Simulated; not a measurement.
```
CELL_PARAMETERS angstrom
     13.00000     0.00000     0.00000
      0.00000    11.00000     0.00000
      0.00000     0.00000     3.15806
ATOMIC_POSITIONS crystal
  Sc 0.40542 0.50000 0.00000
  Sc 0.59458 0.50000 0.50000
```

The numbers are results of PBE (plane waves to 420 eV, PAW), not measurements. Mesh 1×1×64. Collinear spin, started with parallel moments, and moments remain. It repeats along c; a and b span vacuum. A model structure. It keeps the symmetry and period of its start, so it need not be a minimum against all distortions. Pairing along the axis, which can open a gap, is among the distortions not tried. Fermi–Dirac width 0.02 eV.

Q: Say what this body is, and give its properties.

A: Free zigzag chain of Sc atoms. A hypothetical model.
```
Item                                                                                Value
---------------------------------------------------  ------------------------------------
net spin moment                                                          2.00 μB a period
energy from an antiparallel start that was not kept  +91 meV a period, net moment 0.42 μB
PBE gap                                                              none (under 0.01 eV)
work function (PBE)                                                               3.10 eV
```
